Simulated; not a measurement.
Starting structure for N on the 1x1 (0001) surface of hcp Ru, one in a 2x1 cell, started at the site 'bridge Ru-Ru (span 2.7 Å)'.

```
CELL_PARAMETERS angstrom
      5.44280     0.00000     0.00000
     -1.36070     2.35680     0.00000
      0.00000     0.00000    25.50000
ATOMIC_POSITIONS crystal
  Ru 0.33333 0.33333 0.37633
  Ru 0.83333 0.33333 0.37633
  Ru 0.16667 0.66667 0.45766
  Ru 0.66667 0.66667 0.45766
  Ru 0.33333 0.33333 0.54234
  Ru 0.83333 0.33333 0.54234
  Ru 0.16667 0.66667 0.62367
  Ru 0.66667 0.66667 0.62367
  N  0.16667 0.16667 0.69269
```

The numbers are results of PBE (plane waves to 420 eV, PAW), not measurements.

Set-up: 9 atoms, 6.3 Å thick at the start under the adsorbate (thin: gaps and levels are the slab's own); mesh 6x12x1; 0.1 eV smearing; dipole correction on; 4 atoms held, the rest relaxed; held to the start's symmetry, so lower structures may exist; no spin, no spin-orbit, no U, no dispersion correction. Held atoms (counted from 1): 1, 2, 3, 4.

### Question
Which atoms move most when this structure relaxes, how far, and what energy is gained?

### Answer
the energy falls by 2.50 eV. At the end it is bonded to 3 Ru. In PBE it is, or lies within 0.03 eV of, the lowest of the starts that converged. Moves over a fifth of the largest (Å, atoms counted from 1):

```csv
atom,Δx,Δy,Δz
N9,0.78,0.45,-0.58
```

Path of the relaxation:

```
step  E − E_final (eV)  largest force component (eV/Å)
----  ----------------  ------------------------------
1                2.503                           4.853
2                1.274                           2.403
4                0.647                           1.207
5                0.256                           1.240
6                0.082                           0.852
7                0.007                           0.289
9                0.000                           0.011
10               0.000                           0.011
```
